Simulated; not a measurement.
# ZrH₂ (I4/mmm, No. 139)

Calculation: r²SCAN-D4 (PAW).

Run with plane-wave cutoff 500 eV, 16×16×16 k mesh, Fermi–Dirac smearing 0.05 eV, scalar-relativistic PAW data made under PBE.

Cell (relaxed at this level):

```
ZrH2
1.0
   -1.75684     1.75684     2.20892
    1.75684    -1.75684     2.20892
    1.75684     1.75684    -2.20892
Zr H
1 2
Direct
  0.00000   0.00000   0.00000
  0.75000   0.25000   0.50000
  0.25000   0.75000   0.50000
```

For ZrH₂ (I4/mmm, No. 139), the band gap is none.

Note: the relaxation could not lower the start's symmetry, so the cell can be a saddle point above a distorted one.

Spin–orbit coupling is not included.

The computed numbers hold no vibrational or temperature effects.

The program is a code for electronic structure.
